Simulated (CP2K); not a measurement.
Converging the cutoff of the density grid: KF (I4mm, 2 atoms in the cell)

```
CELL_PARAMETERS angstrom
      3.80194     0.00000     0.00000
      1.90097     3.29257     0.00000
      1.90097     1.09752     3.10427
ATOMIC_POSITIONS crystal
  K  0.00930 0.00930 0.99070
  F  0.50000 0.50000 0.50000
```

Method of the run: CP2K with PBE, GPW, DZVP-MOLOPT-SR-GTH basis, GTH-PBE potentials (GTH_POTENTIALS).

Base settings: CUTOFF = 550 Ry; REL_CUTOFF = 60 Ry; SMEAR/METHOD = FERMI_DIRAC; ELECTRONIC_TEMPERATURE = 580.23 K; KPOINTS/SCHEME = MONKHORST-PACK 3 3 3; XC_FUNCTIONAL = PBE; K/BASIS_SET = DZVP-MOLOPT-SR-GTH-q9; K/POTENTIAL = GTH-PBE-q9; F/BASIS_SET = DZVP-MOLOPT-SR-GTH-q7; F/POTENTIAL = GTH-PBE-q7.

The mesh stays at the base's, so the ladder's end is converged at best in this setting alone.

Only quantities that move along the ladder and can be compared are tabulated; the gap is left out on so coarse a mesh.

The starting cell has typed, rounded lattice constants, without a prior relaxation at this level. Its lattice was rescaled by up to half a per cent. One atom was moved a little off its site on purpose. Values carry the incompleteness of an atom-centred basis.

| CUTOFF | free energy less the last step's (meV/atom) | pressure (GPa) | largest difference of a force vector from the last step's (eV/Å) |
|---|---|---|---|
| 250 Ry | -13.66 | 1.11 | 0.088 |
| 280 Ry | -13.66 | 1.11 | 0.088 |
| 300 Ry | -13.66 | 1.11 | 0.088 |
| 330 Ry | -5.73 | 1.12 | 0.009 |
| 380 Ry | -5.73 | 1.12 | 0.009 |
| 440 Ry | -6.47 | 1.09 | 0.045 |
| 500 Ry | -2.90 | 1.05 | 0.029 |
| 550 Ry | -2.90 | 1.05 | 0.029 |
| 600 Ry | -1.05 | 1.02 | 0.020 |
| 660 Ry | -1.05 | 1.02 | 0.020 |
| 740 Ry | -0.45 | 1.00 | 0.015 |
| 820 Ry | -0.03 | 0.99 | 0.008 |
| 960 Ry | -0.03 | 0.99 | 0.008 |
| 1100 Ry | 0.02 | 0.99 | 0.010 |
| 1320 Ry | 0.00 | 0.99 | 0.000 |

Coarsest CUTOFF that holds the pressure within 0.05 GPa of the last step, with all finer ones: 600 Ry; the step before is off by 0.07 GPa.

Coarsest CUTOFF that holds the free energy within 0.5 meV/atom of the last step, with all finer ones: 740 Ry; the step before is off by 1.1 meV/atom.

Coarsest CUTOFF that holds the forces within 0.005 eV/Å: not settled: the last two steps still differ by 0.010 eV/Å, over half the tolerance, so the ladder does not show it.

Two neighbours can agree and both be off: 250 Ry and 280 Ry differ by 0.00 meV/atom in the free energy, yet lie about 14 meV/atom from the last step.

Left out of this page: 2 runs of the series unsound by tests on forces, stress, charge or solver warnings.
